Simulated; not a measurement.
SnSe under a change: tensor shear ε_xz = −0.91 %

Start from SnSe in the rock salt structure (space group Fm-3m, No. 225; a = 6.061 Å; a model cell). Axes: x, y, z lie along the cube axes.

It is then changed as follows: a pure shear with ε_xz = ε_zx = -0.0091, atoms relaxed at fixed cell.

All numbers come from PBE/PAW, scalar-relativistic without spin-orbit coupling. Settings: 9×9×9 k-points, 0.05 eV Fermi–Dirac smearing.

```csv
quantity,base,changed,shift
volume per atom,27.83 Å³,27.83 Å³,0.00 Å³
shortest interatomic distance,3.030 Å,3.030 Å,0.000 Å
energy relative to the base (free energy F),0 meV/atom,+0.5 meV/atom,+0.5 meV/atom
"pressure (mean of the normal stresses, compression positive)",0.0 GPa,0.0 GPa,0.0 GPa
band gap,zero,zero,–
"stress (xx, yy, zz, yz, xz, xy; compression positive) (rough)",–,"(0.0, 0.0, 0.0, 0.0, 0.3, 0.0) GPa",–
```

A case with no gap was solved on a k-mesh chosen for an insulator, which is coarse for it. Without a gap, meshes like the base's 9×9×9 leave anisotropic stresses uncertain by several tenths of a GPa, and small strain energies with them. The cells carry an imposed strain or load. Whether these cells are dynamically stable was not tested. The base started in P3_121 and relaxed to Fm-3m at this level. All final runs are without spin polarisation. Gaps under 0.05 eV, about the width of the smearing, are given as zero. The zero or small gap of SnSe can change with the level of theory.
